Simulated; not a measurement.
For NaNbO3 (Pm-3m, No. 221, 5 atoms in the cell; start mp-3136; high-temperature phase), LDA (PAW) gives:

lattice parameter a: 3.915 Å
band gap: 1.67 eV

Task: What does HSE06 (plane waves, PAW) give for the same quantities?

Result: 
- lattice constant a: 3.933 Å (goes up by 0.5 %)
- band gap: 3.01 eV (goes up by 1.34 eV)

Changes are worked out from the printed values.

Unless a cell is named, each level is at its own relaxed cell (LDA 12.00, HSE06 12.17 Å³/atom).

Spin–orbit coupling is included only where a level's name says +SOC; with heavier elements it mostly lowers gaps and can invert bands. Density-functional gaps are differences of (generalised) Kohn–Sham levels.

Caveats: the relaxation could not lower the start's symmetry, so the cell can be a saddle point above a distorted one (HSE06). The program's density-functional and Hartree–Fock values are scalar-relativistic unless marked +SOC, with PAW data made under PBE.

A start named mp-… is a Materials Project structure, which need not be a measured phase.
